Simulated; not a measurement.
Al2Pt: response to strain

Take Al₂Pt (space group Fm-3m, No. 225; a = 5.947 Å; relaxed with 0.1 eV smearing) as the base. Axes: x, y, z lie along the cube axes.

Strains are applied to the cell and any free atomic positions relax; under biaxial strain the out-of-plane vector relaxes too.

Calculations: Kohn–Sham DFT with the PBE functional, run with PAW and 420 eV plane waves, no spin-orbit coupling.

Notes on the quantities. energy relative to the base: free energy F; in-plane stress: mean in-plane stress (compression positive).

```tsv
variant	energy relative to the base	out-of-plane strain	in-plane stress
base	0 meV/atom	–	–
biaxial strain −2.50 %, plane normal [111], relaxed out of plane	+13 meV/atom	+2.80 %	+4.6 GPa
biaxial strain −1.25 %, plane normal [111], relaxed out of plane	+3.2 meV/atom	+1.34 %	+2.3 GPa
biaxial strain −0.83 %, plane normal [111], relaxed out of plane	+1.4 meV/atom	+0.88 %	+1.6 GPa
biaxial strain +0.42 %, plane normal [111], relaxed out of plane	+0.4 meV/atom	-0.43 %	-0.8 GPa
biaxial strain +0.83 %, plane normal [111], relaxed out of plane	+1.4 meV/atom	-0.84 %	-1.6 GPa
biaxial strain +1.25 %, plane normal [111], relaxed out of plane	+3.2 meV/atom	-1.25 %	-2.3 GPa
biaxial strain +1.67 %, plane normal [111], relaxed out of plane	+5.7 meV/atom	-1.66 %	-3.1 GPa
biaxial strain +2.08 %, plane normal [111], relaxed out of plane	+8.8 meV/atom	-2.05 %	-3.8 GPa
biaxial strain +2.50 %, plane normal [111], relaxed out of plane	+13 meV/atom	-2.44 %	-4.6 GPa
```

No phonon test of stability was made. All final runs are without spin polarisation.
